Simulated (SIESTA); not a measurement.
# Short convergence ladders for a (001) slab of Tl (cut from a parent of space group no. 194; 4 atoms in the cell)

```yaml
crystal:
  lattice:
    - [3.44962, 0.00000, 0.00000]
    - [-1.72481, 2.98746, 0.00000]
    - [0.00000, 0.00000, 22.25521]
  atoms:
    - { symbol: Tl, position: [0.66667, 0.33333, 0.43818] }
    - { symbol: Tl, position: [0.33333, 0.66667, 0.31453] }
    - { symbol: Tl, position: [0.66667, 0.33333, 0.68547] }
    - { symbol: Tl, position: [0.33333, 0.66667, 0.56182] }
```

Base method: GGA PBE, numerical atomic orbitals TZP, PseudoDojo PBE standard norm-conserving potentials (rewritten from UPF to PSML) in SIESTA.

Base settings: XC.functional = GGA; XC.authors = PBE; potentials = PseudoDojo PBE standard; PAO.BasisSize = TZP; PAO.EnergyShift = 0.005 Ry; MeshCutoff = 300 Ry; kgrid.MonkhorstPack = 5 5 1; OccupationFunction = MP; OccupationMPOrder = 0; ElectronicTemperature = 0.1 eV.

**The vacuum**

The mesh stays at the base's, so the ladder's end is converged at best in this setting alone.

Only quantities that move along the ladder and can be compared are tabulated; forces are left out, as grid noise moves with the cell.

```tsv
vacuum between outermost atoms (Å)	free energy less the last step's (meV/atom)
3.0	-218.06
5.0	-63.62
7.0	-6.29
10.0	0.01
14.0	0.06
30.0	0.00
```

Smallest vacuum between outermost atoms (Å) that holds the free energy within 0.5 meV/atom of the last step, with all finer ones: 10.0; the step before is off by 6.3 meV/atom.

**The k-point mesh**

Only quantities that move along the ladder and can be compared are tabulated.

| kgrid.MonkhorstPack | free energy less the last step's (meV/atom) | largest difference of a force vector from the last step's (eV/Å) |
|---|---|---|
| 2 2 1 | -429.75 | 0.480 |
| 4 4 1 | 42.35 | 0.250 |
| 5 5 1 | -5.14 | 0.181 |
| 7 7 1 | -4.08 | 0.156 |
| 28 28 1 | 0.00 | 0.000 |

Coarsest kgrid.MonkhorstPack that holds the forces within 0.02 eV/Å: not settled: the last two steps still differ by 0.16 eV/Å, over half the tolerance, so the ladder does not show it.

Coarsest kgrid.MonkhorstPack that holds the free energy within 2 meV/atom: not settled: the last two steps still differ by 4.1 meV/atom, over half the tolerance, so the ladder does not show it.

**The cutoff of the real-space grid**

The mesh stays at the base's, so the ladder's end is converged at best in this setting alone.

Only quantities that move along the ladder and can be compared are tabulated.

| MeshCutoff | free energy less the last step's (meV/atom) |
|---|---|
| 150 Ry (178 Ry used) | -7.39 |
| 180 Ry (181 Ry used) | -3.00 |
| 210 Ry (223 Ry used) | -2.41 |
| 300 Ry (317 Ry used) | -1.37 |
| 360 Ry (366 Ry used) | -0.68 |
| 600 Ry (713 Ry used) | 0.00 |

State of the free energy at the end of the ladder: still drifting one way, by 1.4 meV/atom over the last two steps, so the last step is no safe reference.

On the base run: the starting cell has typed, rounded lattice constants, without a prior relaxation at this level. The slab is cut from that crystal, and its faces are unrelaxed. Its lattice was rescaled by up to half a per cent. Values carry the incompleteness of an atom-centred basis. Without a gap this mesh is coarse (it stands for a supercell whose shortest in-plane vector is 17 Å).
